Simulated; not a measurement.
Start from PbS in the rock salt structure (space group Fm-3m, No. 225; a = 5.9030 Å).

Perturbation: hydrostatic tension (pressure −1 GPa).

Levels (PAW): PBEsol (420 eV, no spin-orbit coupling); PBEsol+SOC (420 eV, noncollinear with spin-orbit coupling).

The geometry is relaxed with PBEsol.

* **PBEsol electron mass**: 0.091 mₑ along k, 0.15 mₑ across (at L)
* **PBEsol band gap**: 0.26 eV
* **PBEsol width of the top valence band**: 3.45 eV

With PBEsol+SOC at the same geometry, the electron mass changes from 0.091 mₑ along k, 0.15 mₑ across (at L) to 0.10 mₑ along k, 0.50 mₑ across (at L); the band gap drops by 0.09 eV (0.26 eV → 0.17 eV); the width of the top valence band shrinks by 0.29 eV, from 3.45 eV to 3.16 eV.

Single points use the geometry relaxed with PBEsol. The gaps are magnitudes, whatever the order of the bands. Masses that grow while the gap shrinks suggest that spin-orbit coupling has swapped the band edges at L (an inverted gap), in which case the levels shift by more than the change in the gap. Spin-orbit coupling, missing from the scalar runs, can matter with Pb. Load acts through the strain it causes; cell and atoms are relaxed under it. Masses are band curvatures over ±0.01 Å⁻¹ around the edge. Along k means along the line from Γ to the band edge. Stability against distortions was not tested. The base started in Pnma and relaxed to Fm-3m at this level. A zero or small gap of PbS can be the functional's error rather than a property of the material.
